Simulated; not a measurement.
The reference is CuI in the zinc blende structure (space group F-43m, No. 216; a = 6.079 Å).

(Cell as relaxed with PBE.)

Levels (PAW): PBE (420 eV, no SOC); PBEsol (420 eV, spin-orbit coupling left out).

Each level relaxes its own structure.

| base | PBE | PBEsol |
|---|---|---|
| volume per atom | 28.09 Å³ | 26.19 Å³ |
| lattice parameter a | 6.079 Å | 5.939 Å |
| band gap | 1.10 eV | 1.17 eV |

The change: a hydrostatic pressure of 22.5 GPa.

| quantity | PBE | PBEsol |
|---|---|---|
| shift of the gap caused by the change | +0.90 eV | (withheld) |
| gap character | direct at Γ | (withheld) |
| hole mass (degenerate bands, along [100]) | 0.22, 0.42, 0.42 mₑ (at Γ) | (withheld) |
| band gap | 2.00 eV | (withheld) |

### Question
What does PBEsol give?

### Answer

- shift of the gap caused by the change, PBEsol: +0.71 eV
- gap character, PBEsol: indirect, Γ → X
- hole mass (degenerate bands, along [100]), PBEsol: 0.21, 0.39, 0.39 mₑ (at Γ)
- band gap, PBEsol: 1.88 eV

PBE's shift of the gap caused by the change lies 0.19 eV above PBEsol's; they disagree on the gap character; PBE's band gap lies 0.12 eV above PBEsol's. Neither level is exact; PBEsol is the comparison here, not a measurement.

With I present, leaving out spin-orbit coupling can change the band edges. Load acts through the strain it causes; cell and atoms are relaxed under it. Effective masses come from finite differences of ±0.01 Å⁻¹. Whether these cells are dynamically stable was not tested. Tetrahedral semiconductors of this kind turn to denser phases somewhere between about 1 and 50 GPa; those were not computed, so compressed cells here can lie past the real transition. All final runs are without spin polarisation.
